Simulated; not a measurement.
The parent structure is BaTiO3 in the cubic perovskite structure (space group Pm-3m, No. 221; a = 3.994 Å).

The other end (x = 1) is SrTiO3 in the cubic perovskite structure (space group Pm-3m, No. 221): 11.93 Å³/atom, gap 2.26 eV.

Level of theory: r2SCAN, PAW, 500 eV (no SOC).

Before the change:

| Item | Value |
|---|---|
| Band gap | 2.17 eV |
| Shortest interatomic distance | 199.7 pm |

Modification: Sr replaces 50.0 % of the Ba, ordered in a cell of 10 atoms (starting symmetry P4/mmm) and fully relaxed.

Tabulated Pauling electronegativity and covalent radius: Ba 0.89, 2.15 Å; Sr 0.95, 1.95 Å.

Starting cell:

```xyz
10
Lattice="-3.9510 0.0000 0.0000 0.0000 -3.9510 0.0000 0.0000 0.0000 7.9020" Properties=species:S:1:pos:R:3 pbc="T T T"
Ba     0.0000     0.0000     0.0000
Sr     0.0000     0.0000     3.9510
Ti    -1.9755    -1.9755     1.9755
Ti    -1.9755    -1.9755     5.9265
O      0.0000    -1.9755     1.9755
O      0.0000    -1.9755     5.9265
O     -1.9755    -1.9755     0.0000
O     -1.9755    -1.9755     3.9510
O     -1.9755     0.0000     1.9755
O     -1.9755     0.0000     5.9265
```

Question: What happens to the band gap, gap character, shortest interatomic distance and deviation of the volume from the linear?

Answer: The band gap goes up by 0.04 eV (2.17 eV → 2.21 eV); the gap character (in this cell's own zone, which can be folded) comes out as indirect, M → Γ; the shortest interatomic distance drops by 6.2 pm (199.7 pm → 193.5 pm); the deviation of the volume from the linear (Vegard-type) interpolation is 0.0 %.

These are small ordered cells, not random alloys; other orderings at the same x differ. Whether these cells are dynamically stable was not tested. All final runs are without spin polarisation. Many cubic perovskites are stable only at high temperature; tilts and polar distortions were not tested. This is not the structure that BaTiO3 has at room temperature and ambient pressure. Labels are those of the standard path for the cell's own space group.
